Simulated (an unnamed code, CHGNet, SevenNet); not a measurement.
**C axis length of TeO2 (P4₁2₁2, No. 92) at several levels of theory**

No measured value is used here.

| level (code) | value (Å) |
|---|---|
| CHGNet-r²SCAN (CHGNet) | 7.680 |
| SevenNet-0 (SevenNet) | ? |
| SevenNet-l3i5 (SevenNet) | 7.618 |
| LDA (unnamed code) | ? |
| PBE (unnamed code) | 7.655 |
| PBEsol (unnamed code) | 7.469 |
| PBE-D3(BJ) (unnamed code) | ? |
| PBE-D4 (unnamed code) | 7.523 |
| r²SCAN (unnamed code) | 7.704 |
| r²SCAN-D4 (unnamed code) | 7.648 |
| r²SCAN+rVV10 (unnamed code) | 7.629 |

**Question.** What belongs in the gaps?

**Answer.** 
- SevenNet-0 (SevenNet), value (Å): 7.603
- LDA (unnamed code), value (Å): 7.373
- PBE-D3(BJ) (unnamed code), value (Å): 7.536

Cutoffs differ between the levels. The unnamed code's density-functional and Hartree–Fock values are scalar-relativistic unless marked +SOC, with PAW data made under PBE.

Machine-learned potentials (CHGNet-r²SCAN, SevenNet-0, SevenNet-l3i5) are trained on DFT data, which may include these solids.
